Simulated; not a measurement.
Consider GaN in the wurtzite structure (space group P6_3mc, No. 186; a = 3.1826 Å, c = 5.1853 Å).

The other end (x = 1) is AlN in the wurtzite structure (space group P6_3mc, No. 186): 10.46 Å³/atom, gap 4.09 eV.

Level of theory: PBEsol (PAW, no spin-orbit coupling).

For the base:

| Property | Result |
|---|---|
| Gap character | direct at Γ |
| Band gap | 1.88 eV |

Perturbation: Al replaces 50.0 % of the Ga, ordered in a cell of 8 atoms (starting symmetry Pmn2_1) and fully relaxed.

Tabulated Pauling electronegativity and covalent radius: Ga 1.81, 1.22 Å; Al 1.61, 1.21 Å.

Starting cell:

```yaml
crystal:
  lattice:
    - [-3.13959, 0.00000, 0.00000]
    - [0.00000, 0.00000, -5.11522]
    - [0.00000, -5.43794, 0.00000]
  atoms:
    - { symbol: Al, position: [0.50000, 0.99909, 0.83333] }
    - { symbol: Ga, position: [0.00000, 0.99909, 0.33333] }
    - { symbol: Al, position: [0.00000, 0.49909, 0.66667] }
    - { symbol: Ga, position: [0.50000, 0.49909, 0.16667] }
    - { symbol: N, position: [0.50000, 0.37571, 0.83333] }
    - { symbol: N, position: [0.00000, 0.37571, 0.33333] }
    - { symbol: N, position: [0.00000, 0.87571, 0.66667] }
    - { symbol: N, position: [0.50000, 0.87571, 0.16667] }
```

### Question
How does this affect the gap character?

### Answer
The gap character (in this cell's own zone, which can be folded) stays direct at Γ.

### Question
What happens to the band gap?

### Answer
The band gap increases by 0.997 eV (1.88 eV → 2.87 eV).

Each cell is one ordered arrangement of few atoms, which overstates ordering effects compared with a random alloy. Stability against distortions was not tested. k-point labels follow each cell's own Brillouin zone.
